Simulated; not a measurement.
## Os: response to strain

Start from Os in the hcp (Mg type) structure (space group P6_3/mmc, No. 194; a = 2.729 Å, c = 4.309 Å; relaxed with 0.1 eV smearing).

Strains are linear: each cell length grows by the given percentage. Any free atomic positions relax.

Level of theory: PBEsol, PAW, 420 eV (spin-orbit coupling left out).

Candidates:
(a) isotropic strain +1.00 %
(b) isotropic strain +0.50 %
(c) isotropic strain +1.50 %

Notes on the quantities. energy relative to the base: free energy F.

Problem. Estimate the energy of each relative to the base, in meV/atom, and list them from the highest.

Solution. (c) isotropic strain +1.50 % (+36 meV/atom), (a) isotropic strain +1.00 % (+16 meV/atom), (b) isotropic strain +0.50 % (+4.1 meV/atom)

No phonon test of stability was made. The final runs are not spin-polarised.
